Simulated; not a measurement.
The parent structure is Pb in the fcc (Cu type) structure (space group Fm-3m, No. 225; relaxed with 0.1 eV smearing).

```
CELL_PARAMETERS angstrom
      0.00000     2.52000     2.52000
      2.52000     0.00000     2.52000
      2.52000     2.52000     0.00000
ATOMIC_POSITIONS crystal
  Pb 0.00000 0.00000 0.00000
```

Cartesian axes are those of the cell as printed.

Computed with an electronic-structure code, PBE, PAW, cutoff 420 eV, no spin-orbit coupling.

For the base:

```
Item                             Value
-----------------------------  -------
Shortest interatomic distance  3.564 Å
```

Now apply this change: uniaxial strain ε_zz = +0.50 %, all other strain components held at zero; the atoms relax in the strained cell.

### Question
Estimate the effect on the energy relative to the base, stress and shortest interatomic distance.

### Answer
The energy stays essentially unchanged; the stress (xx, yy, zz, yz, xz, xy; compression positive) comes out as (-0.2, -0.2, -0.2, 0.0, 0.0, 0.0) GPa; the shortest interatomic distance remains 3.564 Å.

Whether these cells are dynamically stable was not tested.
